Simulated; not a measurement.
Start of a relaxation of (BP)7/(AlN)7 zinc blende (110) superlattice on SiC (AlN held in this type, which need not be the stable form):

```yaml
crystal:
  lattice:
    - [3.09705, 0.00000, 0.00000]
    - [0.00000, 4.37979, 0.00000]
    - [0.00000, 0.00000, 22.47875]
  atoms:
    - { symbol: B, position: [0.00000, 0.00000, 0.00000] }
    - { symbol: P, position: [0.50000, 0.25000, 0.00000] }
    - { symbol: B, position: [0.50000, 0.50000, 0.07343] }
    - { symbol: P, position: [0.00000, 0.75000, 0.07343] }
    - { symbol: B, position: [0.00000, 0.00000, 0.14687] }
    - { symbol: P, position: [0.50000, 0.25000, 0.14687] }
    - { symbol: B, position: [0.50000, 0.50000, 0.22030] }
    - { symbol: P, position: [0.00000, 0.75000, 0.22030] }
    - { symbol: B, position: [0.00000, 0.00000, 0.29374] }
    - { symbol: P, position: [0.50000, 0.25000, 0.29374] }
    - { symbol: B, position: [0.50000, 0.50000, 0.36717] }
    - { symbol: P, position: [0.00000, 0.75000, 0.36717] }
    - { symbol: B, position: [0.00000, 0.00000, 0.44060] }
    - { symbol: P, position: [0.50000, 0.25000, 0.44060] }
    - { symbol: Al, position: [0.50000, 0.50000, 0.51203] }
    - { symbol: N, position: [0.00000, 0.75000, 0.51203] }
    - { symbol: Al, position: [0.00000, 0.00000, 0.58145] }
    - { symbol: N, position: [0.50000, 0.25000, 0.58145] }
    - { symbol: Al, position: [0.50000, 0.50000, 0.65088] }
    - { symbol: N, position: [0.00000, 0.75000, 0.65088] }
    - { symbol: Al, position: [0.00000, 0.00000, 0.72030] }
    - { symbol: N, position: [0.50000, 0.25000, 0.72030] }
    - { symbol: Al, position: [0.50000, 0.50000, 0.78973] }
    - { symbol: N, position: [0.00000, 0.75000, 0.78973] }
    - { symbol: Al, position: [0.00000, 0.00000, 0.85915] }
    - { symbol: N, position: [0.50000, 0.25000, 0.85915] }
    - { symbol: Al, position: [0.50000, 0.50000, 0.92857] }
    - { symbol: N, position: [0.00000, 0.75000, 0.92857] }
```

These are PBE (plane waves to 420 eV, PAW) values and carry that method's errors. Scalar-relativistic, without spin–orbit coupling. Its k-point mesh 8×6×1, Fermi–Dirac width 0.01 eV.

Held fixed: cell quantities a, b, angles; free forces relaxed under 0.02 eV/Å.

Question: What does it relax into, and how much energy is released?

Answer: The energy falls by 3.694 eV, and the end has space group Pmm2, which the start had and the run cannot lower.

```yaml
crystal:
  lattice:
    - [3.09705, 0.00000, 0.00000]
    - [0.00000, 4.37979, 0.00000]
    - [0.00000, 0.00000, 22.40826]
  atoms:
    - { symbol: B, position: [0.00000, 0.94841, 0.99590] }
    - { symbol: P, position: [0.50000, 0.20709, 0.00541] }
    - { symbol: B, position: [0.50000, 0.44689, 0.07709] }
    - { symbol: P, position: [0.00000, 0.70265, 0.07278] }
    - { symbol: B, position: [0.00000, 0.94755, 0.14680] }
    - { symbol: P, position: [0.50000, 0.20262, 0.14843] }
    - { symbol: B, position: [0.50000, 0.44602, 0.22030] }
    - { symbol: P, position: [0.00000, 0.70158, 0.22030] }
    - { symbol: B, position: [0.00000, 0.94755, 0.29380] }
    - { symbol: P, position: [0.50000, 0.20262, 0.29218] }
    - { symbol: B, position: [0.50000, 0.44689, 0.36351] }
    - { symbol: P, position: [0.00000, 0.70265, 0.36782] }
    - { symbol: B, position: [0.00000, 0.94841, 0.44470] }
    - { symbol: P, position: [0.50000, 0.20709, 0.43520] }
    - { symbol: Al, position: [0.50000, 0.54998, 0.51350] }
    - { symbol: N, position: [0.00000, 0.79445, 0.50984] }
    - { symbol: Al, position: [0.00000, 0.05105, 0.57993] }
    - { symbol: N, position: [0.50000, 0.29959, 0.58231] }
    - { symbol: Al, position: [0.50000, 0.54994, 0.65110] }
    - { symbol: N, position: [0.00000, 0.80092, 0.65011] }
    - { symbol: Al, position: [0.00000, 0.04966, 0.72030] }
    - { symbol: N, position: [0.50000, 0.30048, 0.72030] }
    - { symbol: Al, position: [0.50000, 0.54994, 0.78951] }
    - { symbol: N, position: [0.00000, 0.80092, 0.79049] }
    - { symbol: Al, position: [0.00000, 0.05105, 0.86068] }
    - { symbol: N, position: [0.50000, 0.29959, 0.85829] }
    - { symbol: Al, position: [0.50000, 0.54998, 0.92710] }
    - { symbol: N, position: [0.00000, 0.79445, 0.93076] }
```
